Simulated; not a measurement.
Start of a relaxation of (SrO)15/(MgS)5 rock salt (001) superlattice on SrO:

```
CELL_PARAMETERS angstrom
      3.67359     0.00000     0.00000
      0.00000     3.67359     0.00000
      0.00000     0.00000    52.07987
ATOMIC_POSITIONS crystal
  Sr 0.00000 0.00000 0.00000
  O  0.50000 0.50000 0.00000
  Sr 0.50000 0.50000 0.04988
  O  0.00000 0.00000 0.04988
  Sr 0.00000 0.00000 0.09976
  O  0.50000 0.50000 0.09976
  Sr 0.50000 0.50000 0.14963
  O  0.00000 0.00000 0.14963
  Sr 0.00000 0.00000 0.19951
  O  0.50000 0.50000 0.19951
  Sr 0.50000 0.50000 0.24939
  O  0.00000 0.00000 0.24939
  Sr 0.00000 0.00000 0.29927
  O  0.50000 0.50000 0.29927
  Sr 0.50000 0.50000 0.34914
  O  0.00000 0.00000 0.34914
  Sr 0.00000 0.00000 0.39902
  O  0.50000 0.50000 0.39902
  Sr 0.50000 0.50000 0.44890
  O  0.00000 0.00000 0.44890
  Sr 0.00000 0.00000 0.49878
  O  0.50000 0.50000 0.49878
  Sr 0.50000 0.50000 0.54865
  O  0.00000 0.00000 0.54865
  Sr 0.00000 0.00000 0.59853
  O  0.50000 0.50000 0.59853
  Sr 0.50000 0.50000 0.64841
  O  0.00000 0.00000 0.64841
  Sr 0.00000 0.00000 0.69829
  O  0.50000 0.50000 0.69829
  Mg 0.50000 0.50000 0.74841
  S  0.00000 0.00000 0.74841
  Mg 0.00000 0.00000 0.79878
  S  0.50000 0.50000 0.79878
  Mg 0.50000 0.50000 0.84914
  S  0.00000 0.00000 0.84914
  Mg 0.00000 0.00000 0.89951
  S  0.50000 0.50000 0.89951
  Mg 0.50000 0.50000 0.94988
  S  0.00000 0.00000 0.94988
```

Method: PBE (plane waves to 420 eV, PAW). No spin–orbit coupling. Its k-point mesh 7×7×1, Fermi–Dirac width 0.01 eV.

Held fixed: cell quantities a, b, angles; free forces relaxed under 0.02 eV/Å.

Q: What does it relax into, and how much energy is released?

A: The energy falls by 0.415 eV, and the end has space group P4/mmm, which the start had and the run cannot lower.

```
CELL_PARAMETERS angstrom
      3.67359     0.00000     0.00000
      0.00000     3.67359     0.00000
      0.00000     0.00000    52.23287
ATOMIC_POSITIONS crystal
  Sr 0.00000 0.00000 0.00168
  O  0.50000 0.50000 0.99987
  Sr 0.50000 0.50000 0.05074
  O  0.00000 0.00000 0.05118
  Sr 0.00000 0.00000 0.10056
  O  0.50000 0.50000 0.10044
  Sr 0.50000 0.50000 0.15027
  O  0.00000 0.00000 0.15031
  Sr 0.00000 0.00000 0.19999
  O  0.50000 0.50000 0.19998
  Sr 0.50000 0.50000 0.24971
  O  0.00000 0.00000 0.24971
  Sr 0.00000 0.00000 0.29943
  O  0.50000 0.50000 0.29943
  Sr 0.50000 0.50000 0.34914
  O  0.00000 0.00000 0.34914
  Sr 0.00000 0.00000 0.39886
  O  0.50000 0.50000 0.39886
  Sr 0.50000 0.50000 0.44858
  O  0.00000 0.00000 0.44857
  Sr 0.00000 0.00000 0.49829
  O  0.50000 0.50000 0.49830
  Sr 0.50000 0.50000 0.54802
  O  0.00000 0.00000 0.54798
  Sr 0.00000 0.00000 0.59773
  O  0.50000 0.50000 0.59785
  Sr 0.50000 0.50000 0.64754
  O  0.00000 0.00000 0.64710
  Sr 0.00000 0.00000 0.69661
  O  0.50000 0.50000 0.69842
  Mg 0.50000 0.50000 0.74561
  S  0.00000 0.00000 0.75011
  Mg 0.00000 0.00000 0.79959
  S  0.50000 0.50000 0.79841
  Mg 0.50000 0.50000 0.84914
  S  0.00000 0.00000 0.84914
  Mg 0.00000 0.00000 0.89870
  S  0.50000 0.50000 0.89988
  Mg 0.50000 0.50000 0.95268
  S  0.00000 0.00000 0.94818
```
